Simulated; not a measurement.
**Rh-slab (2×2) on NbN(111), Nb-ended-slab (√3×√3), started at parallel, shifted by (1/3,2/3) (layers strained to one cell); the local minimum reached from a spacing of 2.6 Å, and another start can end elsewhere**

Calculation: PBE+D3(BJ) (plane waves to 420 eV, PAW). No spin–orbit coupling; the runs are not spin-polarised. Its k-point mesh 7×7×1, Fermi–Dirac width 0.05 eV. A dipole correction is on.

- gap between facing atomic planes: 2.16 Å
- step of the vacuum level across the stack (top less bottom): +0.36 eV
- in-plane strain of Rh-slab against the same thin slab relaxed alone: -1.1 %
- interaction energy of the frozen layers: -448.6 meV/Å²
- interaction energy without the D3 term at this geometry: -339.2 meV/Å²
- work functions of the lower and upper faces: 4.79 and 5.15 eV

```yaml
crystal:
  lattice:
    - [5.25692, 0.00000, 0.00000]
    - [-2.62846, 4.55263, 0.00000]
    - [0.00000, 0.00000, 34.80600]
  atoms:
    - { symbol: Nb, position: [0.33243, 0.32668, 0.26124] }
    - { symbol: Nb, position: [0.67332, 0.00575, 0.26124] }
    - { symbol: Nb, position: [0.99425, 0.66757, 0.26124] }
    - { symbol: N, position: [0.33288, 0.98468, 0.29594] }
    - { symbol: N, position: [0.65180, 0.66712, 0.29594] }
    - { symbol: N, position: [0.01532, 0.34820, 0.29594] }
    - { symbol: Nb, position: [0.00000, 0.00000, 0.33220] }
    - { symbol: Nb, position: [0.33333, 0.66667, 0.33934] }
    - { symbol: Nb, position: [0.66667, 0.33333, 0.33132] }
    - { symbol: N, position: [0.33675, 0.31269, 0.37051] }
    - { symbol: N, position: [0.68731, 0.02406, 0.37051] }
    - { symbol: N, position: [0.97594, 0.66325, 0.37051] }
    - { symbol: Nb, position: [0.33110, 0.97999, 0.40793] }
    - { symbol: Nb, position: [0.64889, 0.66890, 0.40793] }
    - { symbol: Nb, position: [0.02001, 0.35111, 0.40793] }
    - { symbol: N, position: [0.00000, 0.00000, 0.44611] }
    - { symbol: N, position: [0.33333, 0.66667, 0.44961] }
    - { symbol: N, position: [0.66667, 0.33333, 0.44323] }
    - { symbol: Nb, position: [0.34080, 0.33152, 0.48299] }
    - { symbol: Nb, position: [0.66848, 0.00929, 0.48299] }
    - { symbol: Nb, position: [0.99071, 0.65920, 0.48299] }
    - { symbol: Rh, position: [0.15464, 0.33422, 0.54756] }
    - { symbol: Rh, position: [0.17957, 0.84536, 0.54756] }
    - { symbol: Rh, position: [0.66667, 0.33333, 0.54498] }
    - { symbol: Rh, position: [0.66578, 0.82043, 0.54756] }
    - { symbol: Rh, position: [0.33333, 0.66667, 0.61196] }
    - { symbol: Rh, position: [0.33371, 0.17134, 0.61226] }
    - { symbol: Rh, position: [0.83763, 0.66629, 0.61226] }
    - { symbol: Rh, position: [0.82866, 0.16237, 0.61226] }
    - { symbol: Rh, position: [0.50000, 0.50000, 0.67538] }
    - { symbol: Rh, position: [0.50000, 0.00000, 0.67538] }
    - { symbol: Rh, position: [0.00000, 0.50000, 0.67538] }
    - { symbol: Rh, position: [0.00000, 0.00000, 0.67515] }
    - { symbol: Rh, position: [0.16667, 0.33333, 0.73816] }
    - { symbol: Rh, position: [0.16667, 0.83333, 0.73816] }
    - { symbol: Rh, position: [0.66667, 0.33333, 0.73841] }
    - { symbol: Rh, position: [0.66667, 0.83333, 0.73816] }
```
